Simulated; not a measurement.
N on the 1x1 (0001) surface of Ti3Al (cut with top plane Al + 3 Ti), one in a 1x1 cell, energies for each (28.7 Å²). Energies are against ½ N2(g), without zero-point or thermal terms; each row is named by its start.

Host crystal: Ti3Al, a metal or without a clear band gap (PBE).

Method: PBE (plane waves to 420 eV, PAW).

Slab: 17 atoms, 7.1 Å thick at the start under the adsorbate (thin: gaps and levels are the slab's own); k 6x6x1, smearing 0.1 eV, dipole-corrected; 8 atoms held, the rest relaxed; each run with such symmetry as its start has; spin in the two top-site runs only, no spin-orbit, no U, no dispersion correction.

A negative adsorption energy means that the adsorbate is more stable on the surface than in its reference. The top Ti and bridge starts drift into two different 3 Ti hollows, the first over a second-layer Al, the second with no atom beneath. The moment is the whole cell's and sits mostly on the three held Ti atoms of the slab's bottom face (about 0.5 μB each); N bonded to 3 Ti keeps none. The two lowest rows, one run with spin and one without, are too close to rank. Heights count from the host atoms within 0.3 Å of the top one.

```csv
starting site,E_ads (eV),height (Å),nearest host atom (Å),bonded to,Δ work function (eV),lateral drift (Å),moment (μB)
top Al,1.83,1.59,Al 1.78,Al,1.40,0.0,2.0
top Ti,-2.78,0.90,Ti 1.89,3 Ti,0.55,1.6,2.2
hollow Al-Ti-Ti over Ti at depth 2.3 Å,-1.95,0.87,Ti 1.87,Al + 2 Ti,0.30,0.0,–
hollow Al-Ti-Ti,-1.98,1.05,Ti 1.86,Al + 2 Ti,0.39,0.1,–
bridge Ti-Ti (span 3.0 Å),-2.80,0.95,Ti 1.89,3 Ti,0.47,0.9,–
```
